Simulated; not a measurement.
Starting geometry of a relaxation of a model of amorphous Ga₂₄O₃₉La₂, as a machine-learned potential (CHGNet) left it. It is a model cell: composition and starting density were chosen by hand, and all elements were melted together.

```yaml
crystal:
  lattice:
    - [9.39228, 0.00000, 0.00000]
    - [0.00000, 9.39228, 0.00000]
    - [0.00000, 0.00000, 9.39228]
  atoms:
    - { symbol: Ga, position: [0.79521, 0.64770, 0.18202] }
    - { symbol: Ga, position: [0.27884, 0.71245, 0.42471] }
    - { symbol: Ga, position: [0.53324, 0.46322, 0.00417] }
    - { symbol: Ga, position: [0.11969, 0.95331, 0.68126] }
    - { symbol: Ga, position: [0.95759, 0.75516, 0.48812] }
    - { symbol: Ga, position: [0.91275, 0.46163, 0.95656] }
    - { symbol: Ga, position: [0.82209, 0.47908, 0.66793] }
    - { symbol: Ga, position: [0.28662, 0.90216, 0.09598] }
    - { symbol: Ga, position: [0.15220, 0.03465, 0.35349] }
    - { symbol: Ga, position: [0.55274, 0.05435, 0.01009] }
    - { symbol: Ga, position: [0.48699, 0.78325, 0.83431] }
    - { symbol: Ga, position: [0.62357, 0.43238, 0.38711] }
    - { symbol: Ga, position: [0.01074, 0.11347, 0.95002] }
    - { symbol: Ga, position: [0.75376, 0.25721, 0.13982] }
    - { symbol: Ga, position: [0.80512, 0.02900, 0.46922] }
    - { symbol: Ga, position: [0.74042, 0.16088, 0.77200] }
    - { symbol: Ga, position: [0.16794, 0.69061, 0.83870] }
    - { symbol: Ga, position: [0.37850, 0.25844, 0.19632] }
    - { symbol: Ga, position: [0.63592, 0.73842, 0.50211] }
    - { symbol: Ga, position: [0.83041, 0.80816, 0.84351] }
    - { symbol: Ga, position: [0.45172, 0.50489, 0.65970] }
    - { symbol: Ga, position: [0.19704, 0.56100, 0.13245] }
    - { symbol: Ga, position: [0.14321, 0.34460, 0.72414] }
    - { symbol: Ga, position: [0.88822, 0.93943, 0.16646] }
    - { symbol: O, position: [0.20854, 0.21575, 0.29644] }
    - { symbol: O, position: [0.99210, 0.53775, 0.13290] }
    - { symbol: O, position: [0.78320, 0.34271, 0.31389] }
    - { symbol: O, position: [0.20929, 0.55623, 0.32843] }
    - { symbol: O, position: [0.71954, 0.05938, 0.14137] }
    - { symbol: O, position: [0.63666, 0.62039, 0.31520] }
    - { symbol: O, position: [0.44319, 0.66198, 0.52995] }
    - { symbol: O, position: [0.81154, 0.63701, 0.53714] }
    - { symbol: O, position: [0.00076, 0.39542, 0.59355] }
    - { symbol: O, position: [0.62620, 0.43910, 0.59031] }
    - { symbol: O, position: [0.80745, 0.34152, 0.81610] }
    - { symbol: O, position: [0.03475, 0.83298, 0.81947] }
    - { symbol: O, position: [0.84721, 0.02764, 0.86779] }
    - { symbol: O, position: [0.13034, 0.49157, 0.86285] }
    - { symbol: O, position: [0.22933, 0.72156, 0.03050] }
    - { symbol: O, position: [0.13709, 0.73648, 0.55749] }
    - { symbol: O, position: [0.80776, 0.79597, 0.04581] }
    - { symbol: O, position: [0.55266, 0.10264, 0.81257] }
    - { symbol: O, position: [0.65373, 0.80164, 0.73078] }
    - { symbol: O, position: [0.94922, 0.07381, 0.33278] }
    - { symbol: O, position: [0.35243, 0.43501, 0.09643] }
    - { symbol: O, position: [0.94089, 0.27081, 0.05679] }
    - { symbol: O, position: [0.30655, 0.82098, 0.76443] }
    - { symbol: O, position: [0.36855, 0.08806, 0.09240] }
    - { symbol: O, position: [0.86795, 0.60548, 0.82023] }
    - { symbol: O, position: [0.63277, 0.92664, 0.44599] }
    - { symbol: O, position: [0.12082, 0.15037, 0.79016] }
    - { symbol: O, position: [0.48154, 0.57105, 0.84628] }
    - { symbol: O, position: [0.22632, 0.03891, 0.53978] }
    - { symbol: O, position: [0.33018, 0.35124, 0.65206] }
    - { symbol: O, position: [0.72317, 0.16783, 0.57678] }
    - { symbol: O, position: [0.26283, 0.87304, 0.29791] }
    - { symbol: O, position: [0.48604, 0.29153, 0.36216] }
    - { symbol: O, position: [0.48556, 0.86104, 0.01622] }
    - { symbol: O, position: [0.72343, 0.49935, 0.06160] }
    - { symbol: O, position: [0.93132, 0.92969, 0.58360] }
    - { symbol: O, position: [0.57030, 0.27225, 0.05757] }
    - { symbol: O, position: [0.07708, 0.98763, 0.09056] }
    - { symbol: O, position: [0.90533, 0.78166, 0.29824] }
    - { symbol: La, position: [0.46475, 0.13230, 0.56584] }
    - { symbol: La, position: [0.02704, 0.36724, 0.34837] }
```

All values below come from PBE, scalar-relativistic without spin-orbit coupling (plane waves to 420 eV, PAW). Sampling: the zone centre alone; Fermi-Dirac width 0.02 eV; no spin polarisation. The cell may change its shape at fixed volume.

Cut-offs for bonds: Ga-Ga 2.68 Å, Ga-O 2.32 Å, Ga-La 3.32 Å, O-O 1.58 Å, O-La 3.00 Å, La-La 3.96 Å. Two cations that share two anions don't count as bonded, nor two that share one unless they lie closer than Ga-Ga 2.61 Å, Ga-La 3.23 Å, La-La 3.85 Å.

Question: What does the relaxation do?

Answer: The energy falls by 13 meV/atom in 20 steps, and the largest force component goes from 0.31 to 0.028 eV/Å. The run converged. Stress components of up to 2.4 GPa stay. Mean coordination at one set of cut-offs (metal atoms count anions alone where O, N, F or Cl are present): Ga 4.46 to 4.42, O 3.08 to 2.97, La 6.50 to 5.00.

Question: How do the atoms move (Å, apart from the cell's own change and a common shift)?

Answer: 
| atom | dx | dy | dz |
|---|---|---|---|
| Ga4 | 0.14 | -0.53 | -0.21 |
| Ga19 | -0.05 | -0.06 | -0.53 |
| O51 | 0.25 | 0.30 | 0.24 |
| La64 | -0.15 | 0.27 | 0.19 |
| O47 | 0.02 | -0.31 | -0.11 |
| O43 | 0.02 | 0.27 | 0.13 |
| O54 | -0.08 | 0.24 | -0.06 |
| La65 | 0.07 | 0.05 | 0.24 |
| O42 | -0.05 | 0.24 | 0.05 |
| Ga23 | 0.00 | 0.16 | 0.17 |
| O30 | -0.05 | -0.11 | -0.19 |
| Ga17 | 0.02 | -0.05 | 0.22 |
| O50 | -0.01 | -0.05 | -0.22 |
| O58 | -0.12 | 0.13 | -0.10 |
| O38 | -0.02 | 0.02 | 0.19 |
| O60 | -0.04 | -0.18 | -0.01 |
| O33 | -0.01 | 0.16 | 0.10 |
| O32 | -0.12 | -0.06 | -0.13 |
| O44 | -0.06 | -0.15 | 0.00 |
| Ga1 | 0.05 | -0.06 | -0.14 |
| Ga21 | 0.04 | 0.14 | -0.02 |
| Ga5 | -0.10 | -0.03 | -0.10 |
| O40 | -0.03 | -0.11 | -0.09 |
| Ga14 | 0.09 | -0.09 | 0.06 |
| Ga13 | 0.10 | 0.08 | -0.02 |
| O39 | 0.04 | -0.01 | 0.13 |
| O48 | -0.01 | 0.02 | 0.13 |
| O63 | -0.01 | -0.10 | -0.08 |
| Ga7 | -0.04 | 0.11 | 0.05 |
| O25 | 0.00 | -0.01 | 0.13 |
| O31 | 0.05 | 0.08 | -0.08 |
| O37 | 0.10 | 0.06 | -0.02 |
| Ga10 | -0.05 | 0.10 | -0.02 |
| O36 | 0.09 | 0.04 | 0.06 |
| O26 | -0.04 | -0.08 | 0.05 |
| Ga15 | -0.07 | -0.06 | 0.05 |
| O53 | -0.02 | -0.08 | 0.06 |
| Ga11 | 0.07 | 0.01 | 0.06 |
| O34 | -0.04 | -0.07 | -0.05 |
| Ga20 | 0.05 | 0.08 | 0.00 |
| Ga3 | -0.04 | -0.07 | -0.04 |
| O27 | 0.07 | -0.06 | -0.01 |
| Ga2 | -0.02 | -0.02 | -0.08 |
| Ga8 | -0.05 | 0.04 | 0.05 |
| Ga22 | -0.02 | -0.04 | 0.06 |
| O29 | 0.02 | -0.04 | -0.06 |
| Ga12 | 0.04 | -0.07 | -0.01 |
| O59 | -0.03 | 0.02 | -0.06 |
| O55 | -0.03 | -0.06 | -0.01 |
| Ga18 | 0.02 | -0.03 | 0.06 |
| Ga24 | 0.00 | -0.06 | -0.04 |
| O45 | -0.02 | -0.02 | 0.06 |
| Ga16 | 0.04 | 0.04 | -0.04 |
| O35 | -0.04 | 0.04 | -0.03 |
| O61 | 0.01 | -0.01 | 0.06 |
| O41 | 0.03 | 0.00 | -0.06 |
| O49 | -0.03 | 0.05 | -0.01 |
| O57 | 0.02 | -0.04 | 0.03 |
| Ga6 | -0.06 | -0.02 | 0.00 |
| O28 | 0.04 | -0.03 | 0.02 |
| Ga9 | -0.01 | -0.02 | 0.05 |
| O46 | 0.02 | 0.01 | -0.04 |
| O52 | 0.02 | 0.00 | -0.04 |
| O56 | 0.00 | 0.02 | 0.03 |
| O62 | 0.01 | 0.01 | 0.00 |
